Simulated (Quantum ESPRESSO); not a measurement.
**Zone-centre phonon calculation of Tc (P6_3/mmc, 2 atoms in the cell) at several settings**

```yaml
crystal:
  lattice:
    - [2.73658, 0.00000, 0.00000]
    - [-1.36829, 2.36995, 0.00000]
    - [0.00000, 0.00000, 4.39490]
  atoms:
    - { symbol: Tc, position: [0.33333, 0.66667, 0.25000] }
    - { symbol: Tc, position: [0.66667, 0.33333, 0.75000] }
```

Base: PBE, PseudoDojo standard norm-conserving (PBE) pseudopotentials in Quantum ESPRESSO. Its settings: ecutwfc = 85 Ry; occupations = smearing; smearing = marzari-vanderbilt; degauss = 0.0147 Ry; potentials = {Tc: Tc.upf}; K_POINTS = automatic 11 11 6 0 0 0; conv_thr = 1e-10 Ry; mixing_beta = 0.5. Starting volume 14.25 Å³ per atom.

Each line gives the change from the base single point and the result:

- ph.x.tr2_ph: default → 1e-14; ph.x.fildyn: default → dyn.G; dynmat.x.fildyn: default → dyn.G; dynmat.x.asr: default → simple: zone-centre frequencies (cm⁻¹; negative means imaginary) 0, 0, 0, 84, 123, 123.
- ecutwfc: 85 Ry → 59 Ry; ph.x.tr2_ph: default → 1e-14; ph.x.fildyn: default → dyn.G; dynmat.x.fildyn: default → dyn.G; dynmat.x.asr: default → simple: pressure -10.43 GPa; zone-centre frequencies (cm⁻¹; negative means imaginary) 0, 0, 0, 90, 124, 124.
- conv_thr: 1e-10 Ry → 7.3e-06 Ry; ph.x.tr2_ph: default → 1e-14; ph.x.fildyn: default → dyn.G; dynmat.x.fildyn: default → dyn.G; dynmat.x.asr: default → simple: zone-centre frequencies (cm⁻¹; negative means imaginary) 0, 0, 0, 85, 123, 123.

The starting cell comes from a database of computed structures (which also holds hypothetical and non-ambient phases and stackings), without a prior relaxation at this level. Spin polarisation is off. In the base run, with a pressure of about 4 GPa the cell is away from its equilibrium volume at this level.

Frequencies belong to this unrelaxed cell. As Tc is an elemental metal, there is no LO-TO splitting to add.
